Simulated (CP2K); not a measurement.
Input and output of a self-consistent single point for Si2Ni (Fm-3m, 3 atoms in the cell) (CP2K).

Method: PBEsol-D3(BJ)+ATM, GPW, DZVP-MOLOPT-SR-GTH basis, GTH-PBE potentials (GTH_POTENTIALS) in CP2K 2026.2.

```xyz
3
Lattice="3.8087 0.0000 0.0000 1.9043 3.2984 0.0000 1.9043 1.0995 3.1098" Properties=species:S:1:pos:R:3 pbc="T T T"
Si     1.9043     1.0995     0.7774
Si     5.7130     3.2984     2.3323
Ni     0.0000     0.0000     0.0000
```

Reference input (self-consistent single point, DFT PBE, GPW, DZVP-MOLOPT-SR-GTH basis, GTH-PBE potentials (GTH_POTENTIALS)): CUTOFF = 600 Ry; REL_CUTOFF = 50 Ry; SMEAR/METHOD = FERMI_DIRAC; ELECTRONIC_TEMPERATURE = 1160.45 K; KPOINTS/SCHEME = MACDONALD 7 7 7 0.07142857143 0.07142857143 0.07142857143; XC_FUNCTIONAL = PBE; Si/BASIS_SET = DZVP-MOLOPT-SR-GTH-q4; Si/POTENTIAL = GTH-PBE-q4; Ni/BASIS_SET = DZVP-MOLOPT-SR-GTH-q18; Ni/POTENTIAL = GTH-PBE-q18; METHOD = GPW; EPS_DEFAULT = 1e-11. This run's input differs from it in these lines:

```diff
@@ -42,4 +42,17 @@
     &XC
-      &XC_FUNCTIONAL PBE
+      &XC_FUNCTIONAL
+        &PBE
+          PARAMETRIZATION PBESOL
+        &END PBE
       &END XC_FUNCTIONAL
+      &VDW_POTENTIAL
+        DISPERSION_FUNCTIONAL PAIR_POTENTIAL
+        &PAIR_POTENTIAL
+          TYPE DFTD3(BJ)
+          PARAMETER_FILE_NAME dftd3.dat
+          REFERENCE_FUNCTIONAL PBEsol
+          R_CUTOFF 15
+          CALCULATE_C9_TERM T
+        &END PAIR_POTENTIAL
+      &END VDW_POTENTIAL
     &END XC
```

The program printed (abridged):

```
 SCF WAVEFUNCTION OPTIMIZATION

  Step     Update method      Time    Convergence         Total energy    Change
     1 NoMix/Diag. 0.20E+00      -     1.40273063      -177.8007209288 -1.78E+02
     2 Broy./Diag. 0.20E+00      -     0.16889310      -174.0134332275  3.79E+00
     3 Broy./Diag. 0.20E+00      -     0.05176977      -179.0696172148 -5.06E+00
     4 Broy./Diag. 0.20E+00      -     0.07289952      -177.0896540417  1.98E+00
     5 Broy./Diag. 0.20E+00      -     0.02174012      -177.6268948241 -5.37E-01
     6 Broy./Diag. 0.20E+00      -     0.00486963      -177.0083551334  6.19E-01
   [... 5 lines left out ...]
    12 Broy./Diag. 0.20E+00      -     0.00000334      -177.0420669892  1.14E-05
    13 Broy./Diag. 0.20E+00      -     0.00000057      -177.0421305885 -6.36E-05
    14 Broy./Diag. 0.20E+00      -     0.00000022      -177.0421326496 -2.06E-06
    15 Broy./Diag. 0.20E+00      -     0.00000002      -177.0421379237 -5.27E-06
  *** SCF run converged in    15 steps ***

  Overlap energy of the core charge distribution:               0.00000000000060
  Self energy of the core charge distribution:               -281.65516352695784
  Core Hamiltonian energy:                                     77.21525093331995
  Hartree energy:                                              46.67139724463345
  Exchange-correlation energy:                                -19.23193396819818
  Dispersion energy:                                           -0.04043760706101
  Electronic entropic energy:                                  -0.00125099940454
  Fermi energy:                                                 0.40614401210225

  Total energy:                                              -177.04213792369663
   [... lines left out ...]

 STRESS| Analytical stress tensor [bar]
 STRESS|                        x                   y                   z
 STRESS|      x       -2.26686742347E+04  -1.14362070371E+03  -8.08667767984E+02
 STRESS|      y       -1.14362070371E+03  -2.13484250819E+04  -4.66834504852E+02
 STRESS|      z       -8.08667767984E+02  -4.66834504852E+02  -2.10184969661E+04
 STRESS| 1/3 Trace                                            -2.16785320942E+04
```

The run converged in 15 iterations. Against the reference run the pressure goes from 5.52 to -2.17 GPa. By symmetry the forces and the off-diagonal stresses should vanish in this cubic structure; what is left of them (forces of 0.005 and 0.007 eV/Å in the two runs) is an artefact of the shifted k-mesh, which breaks the cubic symmetry.

The starting cell comes from a database of computed structures (which also holds hypothetical and non-ambient phases and stackings), without a prior relaxation at this level. Spin polarisation is off. Values carry the incompleteness of an atom-centred basis. The potentials were made for another functional than the one used.

Cost on one core of a shared machine: roughly 2 min.
